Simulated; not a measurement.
A constructed model of the (0001) surface of hcp Co, ferromagnetic, from a spin-polarised start, a pseudomorphic layer of Cr in the host's stacking (bottom of the slab: a bare face, its two planes held)

Level of theory: PBE (plane waves to 420 eV, PAW).

Set-up: 7 atoms, 12.4 Å thick at the start with caps and adatoms (thin: gaps and levels are the slab's own); mesh 17x17x1; 0.1 eV smearing; dipole correction on; 2 atoms held, the rest relaxed; held to the start's symmetry, so lower structures may exist; spin-polarised, with the Cr moment started against the Co moments and ending small and still opposed (about -0.24 μB); orders that need a larger cell were not tried, no spin-orbit, no U. In PBE it is, or lies within 0.01 eV a 1x1 cell of, the lowest of the 2 structures of its composition computed so far; subsurface sites and larger cells were not tried.

| Quantity | Value |
|---|---|
| work function of the top face | 5.29 eV |
| energy released by relaxation from the constructed start (depends on the height at which the Cr layer was placed; largest shift of an atom 0.39 Å) | 0.29 eV |
| magnetic moment of the cell | 8.78 μB |
| cost | roughly 5 core-minutes |
